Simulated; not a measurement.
# Short convergence ladders for Cr (P4/nmm, 2 atoms in the cell)

```yaml
crystal:
  lattice:
    - [2.87136, 0.00000, 0.00000]
    - [0.00000, 2.87136, 0.00000]
    - [0.00000, 0.00000, 2.87136]
  atoms:
    - { symbol: Cr, position: [0.00000, 0.00000, 0.01741], spin: 1.5 }
    - { symbol: Cr, position: [0.50000, 0.50000, 0.50000], spin: -1.5 }
```
(The spins are starting values, not results.)

Base method: PBE (plane waves, PAW).

Base settings: basis.ecutwfc = 420 eV; kpoints.mp_grid.grid = 11 11 11; hamiltonian.xc = pbe; hamiltonian.pseudopotentials = {kind: paw} (the program's default PAW files); magnetization.spin_polarized = true; scf.occupations.method = fermi_dirac; scf.occupations.width = 0.1 eV.

The count of work is k-points × plane waves × bands × iterations; it is no time. 

**The k-point mesh**

The second cell is the first with its lattice scaled by 0.98.

Only quantities that move along the ladder and can be compared are tabulated.

The magnetic state is not the same in all runs (site moments differ, or a search went on to a lower state), so steps between rows are not convergence errors alone.

```tsv
kpoints.mp_grid.grid	free energy less the last step's (meV/atom)	energy of the compressed cell less the first (meV/atom)	pressure (GPa)	largest difference of a force vector from the last step's (eV/Å)	count of work / last
2 2 2	747.89	-5.27	-7.21	0.095	0.0069
3 3 3	15.48	48.65	7.13	0.183	0.0080
4 4 4	-30.68	-0.05	-7.44	0.141	0.085
5 5 5	6.70	25.68	0.05	0.051	0.019
6 6 6	-4.15	14.54	-1.88	0.025	0.046
8 8 8	0.56	20.87	-1.01	0.004	0.080
11 11 11	-0.82	19.85	-1.33	0.002	0.15
22 22 22	0.00	19.89	-1.25	0.000	1.0
```

Coarsest kpoints.mp_grid.grid that holds the energy of the compressed cell less the first within 0.2 meV/atom of the last step, with all finer ones: 11 11 11, at 0.15 of the last step's count of work; the step before is off by 0.99 meV/atom.

Coarsest kpoints.mp_grid.grid that holds the forces within 0.01 eV/Å of the last step, with all finer ones: 8 8 8, at 0.080 of the last step's count of work; the step before is off by 0.025 eV/Å.

Coarsest kpoints.mp_grid.grid that holds the pressure within 0.5 GPa of the last step, with all finer ones: 8 8 8, at 0.080 of the last step's count of work; the step before is off by 0.63 GPa.

**The k-point mesh at a smearing width of 0.05 eV**

In this ladder: scf.occupations.width = 0.05 eV.

The second cell is the first with its lattice scaled by 0.98.

Only quantities that move along the ladder and can be compared are tabulated.

The magnetic state is not the same in all runs (site moments differ, or a search went on to a lower state), so steps between rows are not convergence errors alone.

| kpoints.mp_grid.grid | free energy less the last step's (meV/atom) | energy of the compressed cell less the first (meV/atom) | pressure (GPa) | largest difference of a force vector from the last step's (eV/Å) | count of work / last |
|---|---|---|---|---|---|
| 4 4 4 | -33.31 | -0.47 | -7.54 | 0.179 | 0.070 |
| 5 5 5 | 7.88 | 28.86 | 0.43 | 0.056 | 0.018 |
| 6 6 6 | -4.24 | 15.51 | -1.54 | 0.026 | 0.043 |
| 9 9 9 | 1.59 | 21.95 | -1.12 | 0.000 | 0.074 |
| 12 12 12 | -0.32 | 21.84 | -0.98 | 0.001 | 0.19 |
| 22 22 22 | 0.00 | 22.16 | -0.93 | 0.000 | 1.0 |

Coarsest kpoints.mp_grid.grid that holds the pressure within 1 GPa of the last step, with all finer ones: 6 6 6, at 0.043 of the last step's count of work; the step before is off by 1.4 GPa.

Coarsest kpoints.mp_grid.grid that holds the free energy within 2 meV/atom of the last step, with all finer ones: 9 9 9, at 0.074 of the last step's count of work; the step before is off by 4.2 meV/atom.

Coarsest kpoints.mp_grid.grid that holds the energy of the compressed cell less the first within 1 meV/atom of the last step, with all finer ones: 9 9 9, at 0.074 of the last step's count of work; the step before is off by 6.6 meV/atom.

The energy difference between the two cells stays within 1 meV/atom of the last step's from 9 9 9 on, the total only from 12 12 12 on. Errors don't reliably cancel between the cells, though: at 6 6 6 the difference is off by 6.6 meV/atom, the total by 4.2 meV/atom.

**The SCF threshold**

The mesh stays at the base's, so the ladder's end is converged at best in this setting alone.

Only quantities that move along the ladder and can be compared are tabulated.

| scf.convergence.dr2_threshold | pressure (GPa) |
|---|---|
| 0.1 eV | -1.43 |
| 0.001 eV | -1.33 |
| 1e-05 eV | -1.33 |
| 1e-12 eV | -1.33 |

Coarsest scf.convergence.dr2_threshold that holds the pressure within 0.05 GPa of the last step, with all finer ones: 0.001 eV; the step before is off by 0.10 GPa.

On the base run: the starting cell has typed, rounded lattice constants, without a prior relaxation at this level. Its lattice was rescaled by up to half a per cent. One atom was moved a little off its site on purpose. The magnetic order is the one reached from the typed start; others were not searched systematically. The program's pressure includes its estimate of the finite-basis (Pulay) stress.

Keys are those of the program.
